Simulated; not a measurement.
**CoBiO3, response to strain**

The reference is CoBiO3 (space group P4mm, No. 99; a = 3.680 Å, c = 4.132 Å; non-magnetic; a cell from a computed database, its experimental status unchecked). Axes: x, y, z lie along a, b, c of the conventional cell.

Strains are applied to the cell and any free atomic positions relax; under biaxial strain the out-of-plane vector relaxes too.

The values are results of DFT with PBEsol, PAW potentials and a 420 eV plane-wave cutoff, spin-orbit coupling left out, not measurements.

Notes on the quantities. pressure: mean of the normal stresses, compression positive.

```json
[
 {"variant": "base", "pressure": "0.0 GPa", "volume per atom": "11.19 Å³"},
 {"variant": "biaxial strain −3.44 %, plane normal [001], relaxed out of plane", "pressure": "8.6 GPa", "volume per atom": "10.99 Å³"},
 {"variant": "biaxial strain −3.37 %, plane normal [001], relaxed out of plane", "pressure": "8.4 GPa", "volume per atom": "11.00 Å³"},
 {"variant": "biaxial strain +1.69 %, plane normal [001], relaxed out of plane", "pressure": "-3.0 GPa", "volume per atom": "11.25 Å³"},
 {"variant": "isotropic strain +2.01 %", "pressure": "-7.8 GPa", "volume per atom": "11.88 Å³"}
]
```

Without a gap, meshes like the base's 13×13×11 leave anisotropic stresses uncertain by several tenths of a GPa, and small strain energies with them. Stability against distortions was not tested. Seeded moments were not kept for the base. No Hubbard U is applied and the magnetic state is the run's own (CoBiO3 not spin-polarised; CoBiO3 non-magnetic); small cells can't hold the antiferromagnetic order that many such compounds have, so gaps and moments can be off. All final runs are without spin polarisation.
